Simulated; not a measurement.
NH3 on the (0001) surface of corundum (every outer O closed by H; a constructed slab, bottom: 3 O), one in a cell of 20 Å², energies for each. Energies are against NH3(g), without zero-point or thermal terms; each row is named by its start (#2, #3: further inequivalent places of a kind).

Host crystal: corundum, with a band gap (PBE, scalar-relativistic without spin-orbit coupling).

Calculation: PBE with D3(BJ) dispersion (plane waves to 420 eV, PAW).

Model: 28-atom slab, 8.3 Å thick at the start with caps and adatoms under the adsorbate (thin: gaps and levels are the slab's own), 5x5x1 mesh, Fermi-Dirac 0.01 eV, dipole correction, 11 atoms held, the rest relaxed; each run with such symmetry as its start has; no spin, no spin-orbit, no U.

A negative adsorption energy means that the adsorbate is more stable on the surface than in its reference. Starts that drift may end in the same place. Heights count from the host atoms within 0.3 Å of the top one.

| starting site | E_ads (eV) | height (Å) | nearest host atom (Å) | bonded to | change of the vacuum step (eV) | lateral drift (Å) |
|---|---|---|---|---|---|---|
| top H | -0.48 | 1.71 | H 2.04 | none within bonding distance | -0.87 | 1.2 |
| top H #2 | -0.50 | 1.68 | H 1.97 | none within bonding distance | -0.78 | 2.1 |
| top H #3 | -0.50 | 1.67 | H 1.96 | none within bonding distance | -0.77 | 2.4 |
